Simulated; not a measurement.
## Number of O neighbours of Hf in related cells

A. HfO2 (P2₁/c)
B. HfO2 (P4₂/nmc)

Plane-wave PAW calculations with the program, its default PAW set. Each column's cells are at rest at that level. No structure search was made; lower ones may exist. Atoms count as bonded under 1.18 times the sum of their covalent radii (1.35 for H and a metal); two metal atoms count in their first shell alone, and not where both have two or more other neighbours. Mixed cases give the mean and the count of atoms with each number.

```
system  PBE  r2SCAN (own geometry)
------  ---  ---------------------
A         7                      7
B         8                      8
```

With PBE the value of B exceeds that of A by 1. With r2SCAN (own geometry) the value of B exceeds that of A by 1.
